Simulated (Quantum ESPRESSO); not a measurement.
**A worked fit of the energy against the vacuum, with one run withheld: a (111) slab of Pb (cut from a parent of space group no. 225; 2 atoms in the cell)**

```
Pb
1.0
    3.48968     0.00000     0.00000
    1.74484     3.02215     0.00000
    0.00000     0.00000    32.84928
Pb
2
Cartesian
  3.48968   2.01477  15.00000
  0.00000   0.00000  17.84928
```

Computed with PBE, PseudoDojo standard norm-conserving (PBE) pseudopotentials (plane waves; Quantum ESPRESSO).

Base settings: ecutwfc = 65 Ry; occupations = smearing; smearing = gauss; degauss = 0.0073499 Ry; potentials = {Pb: Pb.upf}; K_POINTS = automatic 5 5 1 0 0 0; conv_thr = 1e-11 Ry; mixing_beta = 0.4.

The last step of the ladder, which sets the zero, is vacuum between outermost atoms (Å) = 30.0.

The starting cell has typed, rounded lattice constants, without a prior relaxation at this level. The slab is cut from that crystal, and its faces are unrelaxed. Its lattice was rescaled by up to half a per cent. Without a gap this mesh is coarse (it stands for a supercell whose shortest in-plane vector is 17 Å).

The differences are negative here: closer images bind.

An empirical form: the interaction of two facing surfaces decays exponentially with the gap, by the tails of the wave functions or, on ionic faces, by the in-plane pattern of charges: ln|ΔF| = a + b·d. One k-point is taken across the vacuum, so the hopping between images isn't averaged over the zone: at these small gaps the sizes and the decay length belong to this mesh and aren't the true binding of two surfaces.

| vacuum (Å) | size of F less the last step's (meV/atom) | ln of it |
|---|---|---|
| 4.0 | 209.82 | 5.346 |
| 5.0 | ? | ? |
| 6.0 | 40.63 | 3.705 |
| 7.0 | 15.23 | 2.723 |
| 8.0 | 5.30 | 1.668 |

Q: Fit the line to the 4 rows given and predict the withheld one.

A: Means: x̄ = 6.2500, ȳ = 3.3605. Σ(x − x̄)(y − ȳ) = -7.994 and Σ(x − x̄)² = 8.750, so b = -0.9135 and a = ȳ − b·x̄ = 9.0699; the decay length is 1.09 Å. The largest residual of the fitted rows is 0.12. At x = 5.0 the line gives 4.502, that is 90.2 meV/atom. The run gave 96.98 meV/atom, a miss of 6.78 meV/atom (7 %). The table is a window of a longer ladder. The rows were chosen because the form fits them, the withheld one included, so this shows the method and is no test of the form.

Left out of this page: 7 runs of the series outside the window shown, repeating another row's setting, or not comparable.
